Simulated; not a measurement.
Base system: Pt in the fcc (Cu type) structure (space group Fm-3m, No. 225; a = 3.972 Å; relaxed with 0.1 eV smearing). Axes: x, y, z lie along the cube axes.

(Cell as relaxed with PBE.)

Levels (PAW, earlier PAW set): PBE (420 eV, no spin-orbit coupling); r2SCAN (500 eV, no spin-orbit coupling).

Each level relaxes its own structure.

```csv
base,PBE,r2SCAN
volume per atom,15.66 Å³,15.31 Å³
lattice parameter a,3.972 Å,3.942 Å
band gap,zero,zero
```

Now apply this change: uniaxial stress, 1 GPa tension along x; all other stress components relax to zero.

```tsv
quantity	PBE	r2SCAN
strain response (xx, yy, zz)	(+0.76, −0.31, −0.31) %	(+0.73, −0.30, −0.30) %
energy relative to the base (free energy F)	+0.4 meV/atom	+0.3 meV/atom
band gap	zero	zero
shortest interatomic distance	2.800 Å	2.779 Å
```

PBE's shortest interatomic distance lies 0.021 Å above r2SCAN's (0.8 %); the two agree on the band gap. Neither level is exact; r2SCAN is the comparison here, not a measurement.

Stability under load was not tested beyond the relaxation. All final runs are without spin polarisation.
